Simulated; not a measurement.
## Si₁₅Sb at 1500 K

System: composition Si15Sb, cell Si60Sb4, held well above this temperature first, at a temperature that wasn't checked against the liquidus, so perhaps supercooled [in the run: nearly all atoms moved over 2 Å, as in a liquid; mean temperature 1521 K (target 1500 K); density 2.90 g/cm³].

Method: PBE (plane waves, PAW).

| Property | Value |
|---|---|
| number of atoms | 64 |
| time step | 2.0 fs; target pressure 0 GPa |
| sampled time | 6.6 ps (NVE); in preparation the cell's shape was held |
| plane-wave cutoff | 420 eV |
| k-points | one point, (1/4, 1/4, 1/4) |
| Fermi-Dirac width | 0.129 eV |
| spin | not polarised; no spin-orbit coupling |

| Property | Value |
|---|---|
| mean temperature | 1521 ± 11 K |
| mean pressure | 0.20 ± 0.13 GPa |
| volume per atom | 19.5 Å³ |
| density | 2.90 g/cm³ |
| first peak of g(Sb-Sb) | 4.22 Å, height 1.4 (from four Sb atoms only, so poorly sampled) |
| first peak of g(Si-Si) | 2.44 Å, height 2.4 |
| first minimum of g(Si-Si) | near 3.2 Å |
| Sb-Si-Si angle | mean 100°, spread 32°, most frequent near 86° |
| Si-Si-Si angle | mean 98°, spread 33°, two maxima of about equal height near 56° and 88° |
| Si-Sb-Si angle | mean 96°, spread 35°, most frequent near 46° (neighbours counted to 3.74 Å for Sb-Si and 3.22 Å for Si-Si; g(Sb-Si) has no true minimum at its cutoff, so the angles with Sb depend on that choice) |
| state | diffusing, as in a liquid, though 6.6 ps and four Sb atoms are few to judge by: the atoms that ended over 2 Å from where they began are 100 % of Sb, 97 % of Si |
| diffusion coefficient of Si (no finite-size correction) | 17 × 10⁻⁵ cm²/s (± 3) |
| mean frequency of the atoms' velocity spectrum (diffusive motion included) | 5.1 THz |

Preparation at the same level, by Langevin dynamics: ease 0.15 ps at 1420 K; melt 0.72 ps at 2839 K, volume free at 4 GPa; cool 0.24 ps from 2839 to 1920 K (3800 K/ps); cool 0.67 ps from 1920 to 1500 K (620 K/ps), volume free; settle 1.67 ps at 1500 K, volume free; hold 0.38 ps at 1500 K. The solute's share, one atom in sixteen, is far above doping levels in devices. On the run's last frame a denser k-mesh moved the forces by 0.108 eV/Å rms, the static pressure by 0.15 GPa and the free energy by 3 meV/atom, which is about how far such values are converged. Warnings of the run: stress scf threshold loose, symmetry auto disabled.

The cell is small and the run short, so the averages carry size and sampling errors.
